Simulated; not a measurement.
# Worked sum: formation energy of the neutral 6 V_Ge in Ge (diamond, Fd-3m)

This concerns the formation energy of the neutral 6 V_Ge in Ge (diamond, Fd-3m). Reaction: 210 Ge (diamond) → cell A.

A: a supercell of 216 sites of Ge (diamond, Fd-3m) with six empty Ge sites that form a closed six-membered ring; the closest two of these centres are 2.5 Å apart, the farthest 4.8 Å; spin state with PBE: run without spin.

Setting: static, neutral cells (PAW) whose structures rest at the PBE level. The program runs with its default PAW set. Larger cells are relaxed from a start prepared with the learned potential CHGNet till forces fall under 0.03 eV/Å, which some starts already meet. A dispersion term (D3(BJ), or D4 for r2SCAN) was computed beside these levels and is taken off wherever the name lacks it. Space groups of crystals are read within 0.01 Å. Both cells are sampled at the Γ point alone, which is coarse for Ge, whose gap all but closes in PBE. The total energies are thus far from converged in the mesh, and the formation energy rests on how well these errors cancel: mesh and cell size may move it by well over 0.1 eV. Cell A has symmetry R-3m within 0.02 Å and got no random move, so less symmetric positions, which may lie lower, weren't tried.

Total energies of the cells in eV, at zero smearing width. They compare only within one column; the weights balance every element.

| cell | atoms | weight | PBE |
|---|---|---|---|
| A: Ge:6 V_Ge | 210 | +1 | -901935.26614 |
| Ge (diamond) | 216 | −35/36 | -927711.20836 |

PBE: (-901935.26614) − 35/36 × (-927711.20836) = 6.186 eV.
